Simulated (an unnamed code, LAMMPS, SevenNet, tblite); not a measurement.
**Antifluorite Li2O, bulk modulus B0**

Reference value: 89 GPa (measured, low temperature, extrapolated to 0 K; zero-point effect not removed; as tabulated in Shukla et al. (1998), arXiv:cond-mat/9803380).

| level (code) | value (GPa) | cell (Å³/atom) |
|---|---|---|
| ionic model binks1994 (shell model, LAMMPS) | 139 | 8.21 |
| ionic model bush1994 (shell model, LAMMPS) | 116 | 8.21 |
| ionic model pedone2006 (rigid ions, LAMMPS) | 125 | 8.24 |
| GFN2-xTB (tblite) | 38.7 | 10.05 |
| SevenNet-l3i5 | 77.5 | 8.39 |
| LDA (unnamed code) | ? | 7.56 |
| PBE (unnamed code) | ? | 8.25 |
| PBEsol (unnamed code) | 82.9 | 8.00 |
| r²SCAN (unnamed code) | ? | 7.97 |
| HSE06 (unnamed code) | 88.4 | 7.94 |
| PBE0 (unnamed code) | 88.2 | 7.94 |

Task: Some entries are withheld; supply them.

Result: 
- LDA (unnamed code), value (GPa): 94.0
- PBE (unnamed code), value (GPa): 79.4
- r²SCAN (unnamed code), value (GPa): 87.1

Differences against the reference: ionic model binks1994 +56 %, ionic model bush1994 +30 %, ionic model pedone2006 +40 %, GFN2-xTB -57 %, SevenNet-l3i5 -12.9 %, LDA +5.6 %, PBE -10.8 %, PBEsol -6.9 %, r²SCAN -2.1 %, HSE06 -0.7 %, PBE0 -0.9 %.

Leaving aside ionic model binks1994 (such potentials are often fitted to it), ionic model bush1994 (such potentials are often fitted to it), ionic model pedone2006 (such potentials are often fitted to it): Once the reference is moved by up to 5.3 % (a margin picked here for doubts on the reference and the settings, and for temperature and zero-point motion) and values within 1.7 % count as equal, the nearest can be HSE06 (-0.7 %), PBE0 (-0.9 %), r²SCAN (-2.1 %), LDA (+5.6 %) or PBEsol (-6.9 %). Farthest off among them: GFN2-xTB (-57 %).

The measured value isn't corrected to a static lattice, so vibrations enter the comparison.  GFN2-xTB: the method was fitted mainly to molecules. GFN2-xTB: the run uses a supercell at the zone centre in place of a k mesh. Each level is taken at its own relaxed cell. Cutoffs and k meshes differ between the levels. The unnamed code's density-functional and Hartree–Fock values are scalar-relativistic unless marked +SOC, with PAW data made under PBE.

Empirical potentials (ionic model binks1994, ionic model bush1994, ionic model pedone2006) are fitted to chosen data: where that held the value shown, agreement is built in, and what lay outside the fit can be far off. Machine-learned potentials (SevenNet-l3i5) are trained on DFT data: a solid inside that data is no test of them.

Differences are worked out from the printed values.
